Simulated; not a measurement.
System: PbI2 (R-3m, No. 166, 6 atoms in the cell; start mp-569595). Method: r²SCAN (PAW).

Input file:

Input:
```yaml
crystal:
  lattice:
    - [2.3133487802, 1.3356123758, 14.6660966303]
    - [-2.3133487802, 1.3356123758, 14.6660966303]
    - [0.0, -2.6712252472, 14.6660965852]
  atoms:
    - { symbol: Pb, position: [0.5831446936, 0.5831446936, 0.5831446936] }
    - { symbol: Pb, position: [0.4168553064, 0.4168553064, 0.4168553064] }
    - { symbol: I, position: [0.12585319, 0.12585319, 0.12585319] }
    - { symbol: I, position: [0.87414681, 0.87414681, 0.87414681] }
    - { symbol: I, position: [0.2921224358, 0.2921224358, 0.2921224358] }
    - { symbol: I, position: [0.7078775642, 0.7078775642, 0.7078775642] }
basis:
  ecutwfc: 560
  ecutrho_ratio: 4
  xc_grid: 3
kpoints:
  mp_grid: { grid: [8, 8, 8] }
  band_path:
    path:
      - [0.0, 0.0, 0.0]
      - [0.5, 0.5, 0.5]
      - [0.540976, 0.459024, 0.5]
      - [0.581951, 0.418049, 0.5]
      - [0.622927, 0.377073, 0.5]
      - [0.663902, 0.336098, 0.5]
      - [0.704878, 0.295122, 0.5]
      - [0.745853, 0.254147, 0.5]
      - [0.786829, 0.213171, 0.5]
      - [0.827804, 0.172196, 0.5]
      - [0.5, -0.172196, 0.172196]
      - [0.5, -0.129147, 0.129147]
      - [0.5, -0.086098, 0.086098]
      - [0.5, -0.043049, 0.043049]
      - [0.5, 0.0, 0.0]
      - [0.428571, 0.0, 0.0]
      - [0.357143, 0.0, 0.0]
      - [0.285714, 0.0, 0.0]
      - [0.214286, 0.0, 0.0]
      - [0.142857, 0.0, 0.0]
      - [0.071429, 0.0, 0.0]
      - [0.037344, -0.037344, 0.0]
      - [0.074688, -0.074688, 0.0]
      - [0.112033, -0.112033, 0.0]
      - [0.149377, -0.149377, 0.0]
      - [0.186721, -0.186721, 0.0]
      - [0.224065, -0.224065, 0.0]
      - [0.261409, -0.261409, 0.0]
      - [0.298754, -0.298754, 0.0]
      - [0.336098, -0.336098, 0.0]
      - [0.663902, 0.0, 0.336098]
      - [0.609268, 0.0, 0.390732]
      - [0.554634, 0.0, 0.445366]
      - [0.5, 0.0, 0.5]
      - [0.428571, 0.0, 0.428571]
      - [0.357143, 0.0, 0.357143]
      - [0.285714, 0.0, 0.285714]
      - [0.214286, 0.0, 0.214286]
      - [0.142857, 0.0, 0.142857]
      - [0.071429, 0.0, 0.071429]
    npoints: 1
hamiltonian:
  xc: r2scan
  dispersion: none
  pseudopotentials: { paw: { folder: ./paw }, kind: paw }
scf:
  occupations: { method: fermi_dirac, width: 0.01 }
  convergence: { dr2_threshold: 0.0000000006 }
output:
  forces: true
  stress: true
  eigenvalues: true
  write_bands: true
```

From the output:

```
Crystal: 6 atoms, lattice volume = 271.886 Å³
Basis set: ecut = 560 eV, 8133 PW (Γ), FFT grids on a1−a3, a2−a3, a3, exchange–correlation on 108×108×360 points (27 copies of the dense FFT grid, shifted against one another)
Bands: 58, of which v1, the nominal top of the filled ones, is band 48 counted from 1 (47 counted from 0)
Symmetry: 12 space group operations
Space group: R-3m (ITA 166), of the structure as read, at distance tolerance 6.5e-5 Å
k-points: 65 of 512
Initial density: superposition of atomic densities (chi_scale 0.1, normalization cell, long waves kept (reshape's long-wave potential 0.07 eV rms))
Functional: x = r2scan, c = r2scan; τ floored in thin density (d = 2e-4 eV/Å³)
SCF iter   1: F=—  HF=-53962.741604 eV  |F-HF|=—  |Δ(HF+E_count)|=         —  Δρ=1.34e-2  dr2=4.82e-1  dr2_τ=7.83e-3
SCF iter   2: F=—  HF=-53962.822054 eV  |F-HF|=—  |Δ(HF+E_count)|=   8.04e-2  Δρ=6.88e-3  dr2=1.19e-1  dr2_τ=4.08e-3
  ...
SCF iter  10: F=—  HF=-53962.897152 eV  |F-HF|=—  |Δ(HF+E_count)|=   1.03e-8  Δρ=3.69e-7  dr2=6.39e-10  dr2_τ=2.11e-11
SCF iter  11: F=-53962.897152 eV  HF=-53962.897152 eV  |F-HF|=8.00e-11  |Δ(HF+E_count)|=  4.07e-10  Δρ=9.52e-8  dr2=4.58e-11  dr2_τ=9.38e-13
SCF 1 converged in 11 iterations: F = -53962.897152 eV  dr2 = 4.58e-11
SCF converged after 11 iterations
Free energy (F): -53962.897152 eV
Internal energy: -53962.897152 eV  (E = F + TS)
E sigma→0 (E₀):  -53962.897152 eV
Fermi energy:    5.294490 eV
--- Forces (eV/Å), atoms counted from 1 ---
  atom   1  Pb    -0.00000000     0.00000000    -0.00004947
  atom   2  Pb     0.00000000    -0.00000000     0.00004947
  atom   3  I      0.00000000    -0.00000000     0.00079490
  atom   4  I      0.00000000     0.00000000    -0.00079490
  atom   5  I      0.00000000    -0.00000000     0.00130886
  atom   6  I      0.00000000     0.00000000    -0.00130886
--- Stress (GPa, compression-positive) ---
        0.008808       0.000000       0.000000
        0.000000       0.008808       0.000000
        0.000000       0.000000       0.003882
  P = ⅓ Tr σ = 0.0072 GPa (0.072 kbar)
```

The PAW data were made under PBE.

Note: the cell has widely spaced layers and the level no dispersion term, so their spacing and the moduli can rest on weak binding.

It cost around 110 core-seconds (rough) of CPU time.

A start named mp-… is a Materials Project structure, which need not be a measured phase.
